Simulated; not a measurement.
Al on the 1x1 (110) surface of bcc Ta, one in a 2x2 cell, energies for each (31.2 Å²). Energies are against an atom of fcc Al, without zero-point or thermal terms; each row is named by its start.

The numbers are results of PBE (plane waves to 420 eV, PAW), not measurements.

**Question.** Which site binds most strongly?
A) bridge Ta-Ta (span 2.9 Å)
B) top Ta
C) bridge Ta-Ta (span 3.3 Å)

**Answer.** C, bridge Ta-Ta (span 3.3 Å). Adsorption energies: bridge Ta-Ta (span 3.3 Å) 0.00 eV; bridge Ta-Ta (span 2.9 Å) 0.37 eV; top Ta 0.63 eV.
